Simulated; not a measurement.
## A computed series for PbF2: response to strain

Consider PbF₂ in the fluorite structure (space group Fm-3m, No. 225; a = 6.001 Å). Axes: x, y, z lie along the cube axes.

Strains are applied to the cell and any free atomic positions relax; under biaxial strain the out-of-plane vector relaxes too.

Method: PBE, spin-orbit coupling left out.

```csv
"biaxial strain, plane normal [001], relaxed out of plane (%)",out-of-plane strain (%)
-3,2.98
-2.5,2.47
-2,?
-1.5,1.46
-0.5,0.48
0,0.00
```

Question: Fit ε⊥ = −νε + γε² (strains in %) to the rows shown and predict the withheld row.

Answer: Least squares on the printed values gives ν = 0.95 (the biaxial Poisson response) and γ = 0.013 (largest residual 0.00 %); this predicts 1.96 %, and the run gives 1.96 %, in agreement.

No phonon test of stability was made.
